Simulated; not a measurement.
LiF (Fm-3m) under biaxial stress in (001) (compression positive): electron conductivity mass by PBE, rigid bands (plane waves, PAW, scalar-relativistic). The unloaded cell, whose axes the loads refer to:

```
CELL_PARAMETERS angstrom
      0.00000     2.00394     2.00394
      2.00394     0.00000     2.00394
      2.00394     2.00394     0.00000
ATOMIC_POSITIONS crystal
  Li 0.00000 0.00000 0.00000
  F  0.50000 0.50000 0.50000
```

| biaxial stress in (001) (compression positive) (GPa) | volume per atom (Å³) | electron conductivity mass (mₑ) |
|---|---|---|
| -3.6 | 8.39 | 0.880 |
| -2.4 | 8.25 | ? |
| -1.2 | 8.14 | 0.901 |
| 0 | 8.05 | 0.907 |
| 1.2 | 7.96 | 0.915 |
| 2.4 | 7.89 | 0.920 |
| 3.6 | 7.82 | 0.925 |

Question: Fit a straight line to ln(electron conductivity mass) against the load over the rows given, and predict the row at -2.4 GPa.

Answer: The means are x̄ = 0.400 GPa and ȳ = -0.0966; Σ(x − x̄)(y − ȳ) = 0.2299 and Σ(x − x̄)² = 33.60, so the slope is 0.684 % per GPa, and the rows given lie within 0.38 % of the line. At -2.4 GPa the line gives 0.891 mₑ; the calculation gives 0.892 mₑ, 0.15 % from it.

Masses are for dilute carriers at 300 K, harmonic means over directions unless an axis is named. Spin-orbit coupling is left out. Stresses and pressures are the targets of the relaxation. The structure type is held at every load. Geometry: cell and atoms relaxed with PBEsol.
